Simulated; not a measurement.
(LiBr)6/(KF)6 rock salt (001) superlattice on LiBr, space group P4/nmm.

```
CELL_PARAMETERS angstrom
      3.89616     0.00000     0.00000
      0.00000     3.89616     0.00000
      0.00000     0.00000    33.68398
ATOMIC_POSITIONS crystal
  Li 0.00000 0.00000 0.00812
  Br 0.50000 0.50000 0.00702
  Li 0.50000 0.50000 0.08794
  Br 0.00000 0.00000 0.08863
  Li 0.00000 0.00000 0.17064
  Br 0.50000 0.50000 0.17030
  Li 0.50000 0.50000 0.25189
  Br 0.00000 0.00000 0.25223
  Li 0.00000 0.00000 0.33459
  Br 0.50000 0.50000 0.33390
  Li 0.50000 0.50000 0.41441
  Br 0.00000 0.00000 0.41551
  K  0.00000 0.00000 0.51276
  F  0.50000 0.50000 0.51119
  K  0.50000 0.50000 0.59131
  F  0.00000 0.00000 0.59166
  K  0.00000 0.00000 0.67138
  F  0.50000 0.50000 0.67127
  K  0.50000 0.50000 0.75115
  F  0.00000 0.00000 0.75127
  K  0.00000 0.00000 0.83123
  F  0.50000 0.50000 0.83087
  K  0.50000 0.50000 0.90977
  F  0.00000 0.00000 0.91134
```

Level of theory: PBE (plane waves to 420 eV, PAW). No spin–orbit coupling; PBE gaps are too small against experiment. Its k-point mesh 6×6×1, Fermi–Dirac width 0.01 eV.

Q: List the levels next to the gap at Γ of this cell's own (folded) zone, from the top of the valence band (the table ends after a fixed count of bands, which can cut a degenerate set).

A: 
| band | E − E_v (eV) |
|---|---|
| v4 | -0.117 |
| v3 | -0.070 |
| v2 | -0.013 |
| v1 | -0.013 |
| c1 | 4.946 |
| c2 | 5.171 |
| c3 | 5.609 |
| c4 | 5.970 |
